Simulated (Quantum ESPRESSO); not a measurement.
Output of a Quantum ESPRESSO run (abridged):

```
     G-vector sticks info
     --------------------
     sticks:   dense  smooth     PW     G-vecs:    dense   smooth      PW
     Sum         757     757    223                18095    18095    2929

     bravais-lattice index     =            4
     lattice parameter (alat)  =       5.6972  a.u.
     unit-cell volume          =     170.7200 (a.u.)^3
     number of atoms/cell      =            3
     number of atomic types    =            2
     number of electrons       =        18.00
     number of Kohn-Sham states=           13
     kinetic-energy cutoff     =      85.0000  Ry
     charge density cutoff     =     340.0000  Ry
     scf convergence threshold =      1.0E-10
     mixing beta               =       0.7000
     number of iterations used =            8  plain     mixing
     Exchange-correlation= PBE
                           (   1   4   3   4   0   0   0)

     crystal axes: (cart. coord. in units of alat)
               a(1) = (   1.000000   0.000000   0.000000 )
               a(2) = (  -0.500000   0.866025   0.000000 )
               a(3) = (   0.000000   0.000000   1.066007 )

     reciprocal axes: (cart. coord. in units 2 pi/alat)
               b(1) = (  1.000000  0.577350 -0.000000 )
               b(2) = (  0.000000  1.154701  0.000000 )
               b(3) = (  0.000000 -0.000000  0.938081 )

     ./Ti.upf
     Pseudo is Norm-conserving + core correction, Zval = 12.0
     Using radial grid of 1586 points,  6 beta functions with:

     ./B.upf
     Pseudo is Norm-conserving + core correction, Zval =  3.0
     Using radial grid of 1534 points,  4 beta functions with:

     atomic species   valence    mass     pseudopotential
     Ti               12.00    47.86700     Ti( 1.00)
     B                 3.00    10.81000     B ( 1.00)

     24 Sym. Ops., with inversion, found

   Cartesian axes

     site n.     atom                  positions (alat units)
         1        Ti     tau(   1) = (   0.0000000   0.0000000   0.0000000  )
         2        B      tau(   2) = (   0.0000000   0.5773503   0.5330033  )
         3        B      tau(   3) = (   0.5000000   0.2886751   0.5330033  )

     number of k points=    48  Fermi-Dirac smearing, width (Ry)=  0.0073
                       cart. coord. in units 2pi/alat
        k(    1) = (   0.0000000   0.0000000   0.0000000), wk =   0.0035273
        k(    2) = (   0.0000000   0.0000000   0.1340115), wk =   0.0070547
        k(    3) = (   0.0000000   0.0000000   0.2680230), wk =   0.0070547
   [... 45 lines left out ...]

     Dense  grid:    18095 G-vectors     FFT dimensions: (  36,  36,  36)

     Initial potential from superposition of free atoms

     starting charge      17.9979, renormalised to      18.0000

     Self-consistent Calculation

     iteration #  1     ecut=    85.00 Ry     beta= 0.70
     Davidson diagonalization with overlap
     ethr =  1.00E-02,  avg # of iterations =  2.0

     total energy              =    -130.48219203 Ry
     estimated scf accuracy    <       0.44493587 Ry

     iteration #  2     ecut=    85.00 Ry     beta= 0.70
     Davidson diagonalization with overlap
     ethr =  2.47E-03,  avg # of iterations =  4.6

     total energy              =    -130.39175721 Ry
     estimated scf accuracy    <       1.49097907 Ry

     iteration #  3     ecut=    85.00 Ry     beta= 0.70
     Davidson diagonalization with overlap
     ethr =  2.47E-03,  avg # of iterations =  3.1

     total energy              =    -130.70818861 Ry
     estimated scf accuracy    <       0.01673156 Ry

   [... 6 blocks of this kind left out ...]

     iteration # 10     ecut=    85.00 Ry     beta= 0.70
     Davidson diagonalization with overlap
     ethr =  2.33E-10,  avg # of iterations =  4.9

     total energy              =    -130.70966755 Ry
     estimated scf accuracy    <       0.00000001 Ry

     iteration # 11     ecut=    85.00 Ry     beta= 0.70
     Davidson diagonalization with overlap
     ethr =  6.77E-11,  avg # of iterations =  2.5

     End of self-consistent calculation

          k = 0.0000 0.0000 0.0000 (  2255 PWs)   bands (ev):

   -41.4959 -17.8633 -17.5408 -17.5408   1.8085  12.7678  12.7678  13.0554
    13.2603  17.3534  17.3534  19.1283  19.1283

          k = 0.0000 0.0000 0.1340 (  2244 PWs)   bands (ev):

   -41.4930 -17.9038 -17.5376 -17.5376   2.0806  11.2720  12.9847  12.9847
    14.7812  16.7495  16.7495  18.6632  18.6632

   [... 46 blocks of this kind left out ...]

     the Fermi energy is    15.4385 ev

!    total energy              =    -130.70966755 Ry
     estimated scf accuracy    <          1.4E-11 Ry
     smearing contrib. (-TS)   =      -0.00093267 Ry
     internal energy E=F+TS    =    -130.70873488 Ry

     The total energy is F=E-TS. E is the sum of the following terms:
     one-electron contribution =     -29.03279515 Ry
     hartree contribution      =      24.03898879 Ry
     xc contribution           =     -22.61692007 Ry
     ewald contribution        =    -103.09800846 Ry

     convergence has been achieved in  11 iterations

     Forces acting on atoms (cartesian axes, Ry/au):

     atom    1 type  1   force =     0.00000000   -0.00000000   -0.00000000
   [... zero for the other atoms too ...]

     Total force =     0.000000     Total SCF correction =     0.000000

          total   stress  (Ry/bohr**3)                   (kbar)     P=       38.61
   0.00031650   0.00000000  -0.00000000           46.56        0.00       -0.00
   0.00000000   0.00031650   0.00000000            0.00       46.56        0.00
  -0.00000000   0.00000000   0.00015443           -0.00        0.00       22.72

   JOB DONE.
```

Task: Reconstruct the input of this run.

Result: Other spellings and defaults could give the same log, and not every line can be read from it. The input that was run (DFT, PBE, plane waves, PseudoDojo standard norm-conserving (PBE) pseudopotentials):

```fortran
&control
    calculation = 'scf'
    prefix = 'pwscf'
    outdir = './work'
    pseudo_dir = './'
    tprnfor = .true.
    tstress = .true.
/
&system
    ibrav = 4
    celldm(1) = 5.6972411466
    celldm(3) = 1.066006537090
    nat = 3
    ntyp = 2
    ecutwfc = 85
    occupations = 'smearing'
    smearing = 'fermi-dirac'
    degauss = 0.0073499
/
&electrons
    conv_thr = 1.0d-10
/
ATOMIC_SPECIES
Ti    47.8670  Ti.upf
B     10.8100  B.upf
ATOMIC_POSITIONS alat
Ti    0.0000000000    0.0000000000    0.0000000000
B     0.0000000000    0.5773502692    0.5330032685
B     0.5000000000    0.2886751346    0.5330032685
K_POINTS automatic
9 9 7  0 0 0
```

The starting cell has typed, rounded lattice constants, without a prior relaxation at this level. Its lattice was rescaled by up to half a per cent. Spin polarisation is off. With a pressure of about 4 GPa the cell is away from its equilibrium volume at this level.
